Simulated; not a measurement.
The reference is ZrO2 (space group P4_2/nmc, No. 137; a = 3.601 Å, c = 5.228 Å).

The other end (x = 1) is HfO₂ (space group P4_2/nmc, No. 137): 11.09 Å³/atom, gap 5.26 eV; this end may not be an ambient phase.

Calculations: plane-wave PAW DFT at the r2SCAN level (unnamed code 500 eV), spin-orbit coupling left out.

Hf replaces a fraction x of Zr; each row is one arrangement (x, atoms in the cell, starting space group or random), fully relaxed.

One change was made to it. Results:

```csv
quantity,base,after
volume per atom,11.30 Å³,11.20 Å³
band gap,4.60 eV,4.85 eV
"gap character (in this cell's own zone, which can be folded)",–,"indirect, Y₂ → Γ"
```

Question: Name the change that was made.
A) x(Hf) = 0.75, 12 atoms, Pmm2
B) x(Hf) = 0.5, 12 atoms, P2_1/m
C) x(Hf) = 0.75, 12 atoms, P-4m2
D) x(Hf) = 0.25, 12 atoms, P-4m2
E) x(Hf) = 0.75, 12 atoms, P-42m

Answer: B, x(Hf) = 0.5, 12 atoms, P2_1/m. For comparison, the band gap in the other runs: x(Hf) = 0.75, 12 atoms, Pmm2 gives 5.02 eV; x(Hf) = 0.75, 12 atoms, P-4m2 gives 4.94 eV; x(Hf) = 0.25, 12 atoms, P-4m2 gives 4.69 eV; x(Hf) = 0.75, 12 atoms, P-42m gives 5.01 eV.

Each cell is one ordered arrangement of few atoms, which overstates ordering effects compared with a random alloy. Spin-orbit coupling, missing from the scalar runs, can matter with Hf. Whether these cells are dynamically stable was not tested. This is not the structure that ZrO2 has at room temperature and ambient pressure. This is not the structure that HfO2 has at room temperature and ambient pressure. Labels are those of the standard path for the cell's own space group.
